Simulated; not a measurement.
## A computed series for Li: response to strain

Consider Li in the bcc (W type) structure (space group Im-3m, No. 229; a = 3.4343 Å; relaxed with 0.1 eV smearing).

Strains are applied to the cell and any free atomic positions relax.

Level of theory: PBEsol (plane waves to 420 eV, PAW, no SOC).

Notes on the quantities. energy relative to the base: free energy F.

| variant | pressure | volume per atom | energy relative to the base |
|---|---|---|---|
| base | 0.0 GPa | 20.25 Å³ | 0 meV/atom |
| isotropic strain −3.00 % | 1.5 GPa | 18.48 Å³ | +7.6 meV/atom |
| isotropic strain −2.50 % | 1.2 GPa | 18.77 Å³ | +5.2 meV/atom |
| isotropic strain −2.00 % | … | 19.06 Å³ | … |
| isotropic strain −1.50 % | 0.7 GPa | 19.35 Å³ | +1.8 meV/atom |
| isotropic strain +0.50 % | -0.2 GPa | 20.56 Å³ | +0.2 meV/atom |
| isotropic strain +1.50 % | -0.6 GPa | 21.18 Å³ | +1.7 meV/atom |
| isotropic strain +2.00 % | -0.7 GPa | 21.49 Å³ | +2.9 meV/atom |
| isotropic strain +2.50 % | -0.9 GPa | 21.81 Å³ | +4.5 meV/atom |
| isotropic strain +3.00 % | -1.0 GPa | 22.13 Å³ | +6.5 meV/atom |

Question: Fill in the withheld entries from the trend.

Answer: 
- isotropic strain −2.00 %, pressure: 0.9 GPa
- isotropic strain −2.00 %, energy relative to the base: +3.3 meV/atom

No phonon test of stability was made.

The program is a first-principles code.
